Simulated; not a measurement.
Starting structure for a constructed model of the (111) surface of fcc Au, a pseudomorphic layer of Zr in the host's stacking (bottom of the slab: a bare face, its two planes held).

```xyz
7
Lattice="2.9396 0.0000 0.0000 -1.4698 2.5458 0.0000 0.0000 0.0000 31.0000" Properties=species:S:1:pos:R:3 pbc="T T T"
Au     0.0000     1.6972     8.1255
Au     1.4698     0.8486    10.5257
Au     0.0000     0.0000    12.9258
Au     0.0000     1.6972    15.3260
Au     1.4698     0.8486    17.7262
Au     0.0000     0.0000    20.1263
Zr     0.0000     1.6972    22.8745
```

These are PBE (plane waves to 420 eV, PAW) values and carry that method's errors.

Model: 7-atom slab, 14.7 Å thick at the start, 15x15x1 mesh, Fermi-Dirac 0.1 eV, dipole correction, 2 atoms held, the rest relaxed; start symmetry kept, larger cells not searched; no spin, no spin-orbit, no U. Held atoms (counted from 1): 1, 2.

**Question.** Which atoms move most when this structure relaxes, how far, and what energy is gained?

**Answer.** the energy falls by 0.17 eV. It is one candidate, not shown to be the stable structure of the face. Moves over a fifth of the largest (Å, atoms counted from 1):

```tsv
atom	Δx	Δy	Δz
Zr7	0.00	0.00	-0.24
Au6	0.00	0.00	0.08
```

Path of the relaxation:

```csv
step,E − E_final (eV),largest force component (eV/Å)
1,0.170,0.955
2,0.008,0.298
3,0.001,0.105
4,0.000,0.009
5,0.000,0.009
```
